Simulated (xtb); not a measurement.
xtb 6.7.1, GFN1-xTB: Ni(OH)(acac)(tmeda) (CC1=CC(C)=[O]->[Ni]2([OH])([O]1)<-[N](C)(C)CC[N]->2(C)C), charge 0, multiplicity 3, 41 atoms. The geometry is a generated start, not checked to be a minimum at this level.

```
Quantity                   Value
-----------------  -------------
run flags                 --grad
method                  GFN1-xTB
--acc                1 (default)
--etemp (K)        300 (default)
basis functions              122
valence electrons            106
```

Charge 0 and multiplicity 3 are set for this test and not shown to be the ground state. GFN-xTB has no spin term: --uhf 2 sets the occupations alone.

One run each on 1 thread. Values of broydamp tried: 0.02, 0.05, 0.1, 0.2, 0.4 (default), 0.6, 0.8, 1.

Problem. Predict the course of the SCC iterations along this series.

Solution. Fewest SCC iterations: 0.2 with 13. The count rises to 33 at 0.02. All converge to one solution.

```json
[
 {"broydamp": "0.02", "SCC iterations": "33", "end": "same solution"},
 {"broydamp": "0.05", "SCC iterations": "24", "end": "same solution"},
 {"broydamp": "0.1", "SCC iterations": "19", "end": "same solution"},
 {"broydamp": "0.2", "SCC iterations": "13", "end": "same solution"},
 {"broydamp": "0.4 (default)", "SCC iterations": "15", "end": "same solution"},
 {"broydamp": "0.6", "SCC iterations": "16", "end": "same solution"},
 {"broydamp": "0.8", "SCC iterations": "23", "end": "same solution"},
 {"broydamp": "1", "SCC iterations": "25", "end": "same solution"}
]
```
